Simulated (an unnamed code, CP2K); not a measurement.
A CP2K input for a self-consistent single point of BaNi2P4 (I4/mmm, 7 atoms in the cell) (DFT LDA (Pade form), GPW, DZVP-MOLOPT-SR-GTH basis, GTH-PADE potentials (GTH_POTENTIALS)):

```
&GLOBAL
  PROJECT scf
  RUN_TYPE ENERGY_FORCE
  PRINT_LEVEL LOW
&END GLOBAL
&FORCE_EVAL
  METHOD Quickstep
  STRESS_TENSOR ANALYTICAL
  &DFT
    BASIS_SET_FILE_NAME BASIS_MOLOPT
    POTENTIAL_FILE_NAME GTH_POTENTIALS
    &QS
      METHOD GPW
      EPS_DEFAULT 1E-10
    &END QS
    &MGRID
      CUTOFF 600
      REL_CUTOFF 50
      NGRIDS 5
    &END MGRID
    &SCF
      SCF_GUESS ATOMIC
      EPS_SCF 1E-6
      MAX_SCF 100
      ADDED_MOS 11
      &DIAGONALIZATION
        ALGORITHM STANDARD
      &END DIAGONALIZATION
      &MIXING
        METHOD BROYDEN_MIXING
        ALPHA 0.3
        NBUFFER 10
        BETA 1
      &END MIXING
      &SMEAR ON
        METHOD FERMI_DIRAC
        ELECTRONIC_TEMPERATURE [K] 1578.21
      &END SMEAR
    &END SCF
    &KPOINTS
      SCHEME MONKHORST-PACK 7 7 7
    &END KPOINTS
    &XC
      &XC_FUNCTIONAL PADE
      &END XC_FUNCTIONAL
    &END XC
    &PRINT
      &MO
        EIGENVALUES T
        OCCUPATION_NUMBERS T
        NDIGITS 8
        FILENAME mo
        &EACH
          QS_SCF 0
        &END EACH
        ADD_LAST NUMERIC
      &END MO
      &MULLIKEN OFF
      &END MULLIKEN
    &END PRINT
  &END DFT
  &SUBSYS
    &CELL
      A 5.44406400 0.00000000 0.00000000
      B -2.39179500 4.89051600 0.00000000
      C -1.52613400 -2.44525800 4.61838300
      PERIODIC XYZ
    &END CELL
    &COORD
      SCALED
      Ba       0.00000000     0.00000000     0.00000000
      Ni       0.25000000     0.75000000     0.50000000
      Ni       0.75000000     0.25000000     0.50000000
      P        0.74285000     0.50000000     0.24285000
      P        0.25715000     0.50000000     0.75715000
      P        0.50000000     0.25715000     0.75715000
      P        0.50000000     0.74285000     0.24285000
    &END COORD
    &KIND Ba
      BASIS_SET DZVP-MOLOPT-SR-GTH
      POTENTIAL GTH-PADE-q10
    &END KIND
    &KIND Ni
      BASIS_SET DZVP-MOLOPT-SR-GTH
      POTENTIAL GTH-PADE-q18
    &END KIND
    &KIND P
      BASIS_SET DZVP-MOLOPT-SR-GTH
      POTENTIAL GTH-PADE-q5
    &END KIND
  &END SUBSYS
  &PRINT
    &FORCES ON
    &END FORCES
    &STRESS_TENSOR ON
    &END STRESS_TENSOR
  &END PRINT
&END FORCE_EVAL
```

Problem. Give the unnamed-code input for the same structure, mesh, smearing and functional.

Solution. This is the input that was run; spellings and numerical settings could be chosen otherwise.

Unnamed-code input:
```yaml
crystal:
  lattice:
    - [-3.265690, 3.265690, 2.882425]
    - [3.265690, -3.265690, 2.882425]
    - [3.265690, 3.265690, -2.882425]
  atoms:
    - { symbol: Ba, position: [0.000000, 0.000000, 0.000000] }
    - { symbol: Ni, position: [0.250000, 0.750000, 0.500000] }
    - { symbol: Ni, position: [0.750000, 0.250000, 0.500000] }
    - { symbol: P, position: [0.742850, 0.500000, 0.242850] }
    - { symbol: P, position: [0.257150, 0.500000, 0.757150] }
    - { symbol: P, position: [0.500000, 0.257150, 0.757150] }
    - { symbol: P, position: [0.500000, 0.742850, 0.242850] }
basis:
  ecutwfc: 30.9 Ry
kpoints:
  mp_grid:
    grid: [7, 7, 7]
hamiltonian:
  xc: lda
  pseudopotentials:
    paw: { folder: ./paw }
    kind: paw
scf:
  occupations:
    method: fermi_dirac
    width: 0.01 Ry
output:
  forces: true
  eigenvalues: true
  stress: true
```

Basis, cutoffs, solver keys and any potentials are the target program's own. This input uses DFT, LDA (PW92), plane waves, PAW files made with PBE. LDA parametrisations can differ slightly between programs. The width in Ry is rounded to four decimals.

The starting cell comes from a database of computed structures (which also holds hypothetical and non-ambient phases and stackings), without a prior relaxation at this level.
